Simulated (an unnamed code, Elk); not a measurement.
An unnamed-code input for a self-consistent single point of ZrScVNi₃ (R3m, 6 atoms in the cell) (DFT, LDA (PW92), plane waves, PAW files made with PBE):

Unnamed-code input:
```yaml
# ZrScVNi3
crystal:
  lattice:
    - [2.54001500, 1.46647800, 3.92295000]
    - [-2.54001500, 1.46647800, 3.92295000]
    - [0.00000000, -2.93295700, 3.92295000]
  atoms:
    - { symbol: Zr, position: [0.99438000, 0.99438000, 0.99438000] }
    - { symbol: Sc, position: [0.25357000, 0.25357000, 0.25357000] }
    - { symbol: V, position: [0.62611000, 0.62611000, 0.62611000], spin: 2.0 }
    - { symbol: Ni, position: [0.62486000, 0.12620000, 0.62486000], spin: 2.0 }
    - { symbol: Ni, position: [0.62486000, 0.62486000, 0.12620000], spin: 2.0 }
    - { symbol: Ni, position: [0.12620000, 0.62486000, 0.62486000], spin: 2.0 }
basis:
  ecutwfc: 420.0 eV
kpoints:
  mp_grid: { grid: [4, 4, 4] }
hamiltonian:
  xc: lda
  pseudopotentials: { paw: { folder: ./paw }, kind: paw }
magnetization:
  spin_polarized: true
scf:
  occupations: { method: gaussian, width: 0.05 eV }
output:
  forces: true
  eigenvalues: true
  stress: true
```

Translate this input to Elk.

This is the input that was run; spellings and numerical settings could be chosen otherwise.

```
tasks
  0

spinpol
  .true.

reducebf
  0.5

tforce
  .true.

rgkmax
  7.5

gmaxvr
  18.0

lmaxapw
  10

lmaxo
  8

nxlo
  2

lorbcnd
  .true.

lradstp
  2

nrmtscf
  2.0

rmtscf
  0.9

lmaxi
  4

nempty
  8

stype
  0

swidth
  0.00183747

maxscl
  100

avec
    4.7999326850    2.7712420157    7.4133012546
   -4.7999326850    2.7712420157    7.4133012546
    0.0000000000   -5.5424852676    7.4133007925

atoms
  4
  'Zr.in'
  1
  0.9943800000  0.9943800000  0.9943800000    0.0 0.0 0.0
  'Sc.in'
  1
  0.2535700000  0.2535700000  0.2535700000    0.0 0.0 0.0
  'V.in'
  1
  0.6261100000  0.6261100000  0.6261100000    0.0 0.0 -1.0
  'Ni.in'
  3
  0.6248600000  0.1262000000  0.6248600000    0.0 0.0 -1.0
  0.6248600000  0.6248600000  0.1262000000    0.0 0.0 -1.0
  0.1262000000  0.6248600000  0.6248600000    0.0 0.0 -1.0

ngridk
  4 4 4
```

The starting moments become starting fields, which are halved at each step. Pointing along −z, they give moments opposite in sign to those of the unnamed-code input; without spin–orbit coupling, the two states are equivalent. The request for the stress is not carried over. Basis settings and potentials, where a program has them, do not carry over. This input uses DFT, LDA (PW92), all-electron FP-LAPW, Elk's shipped species files, APW+lo basis with extra local orbitals. LDA parametrisations can differ slightly between programs.

The starting cell comes from a database of computed structures (which also holds hypothetical and non-ambient phases and stackings), without a prior relaxation at this level.
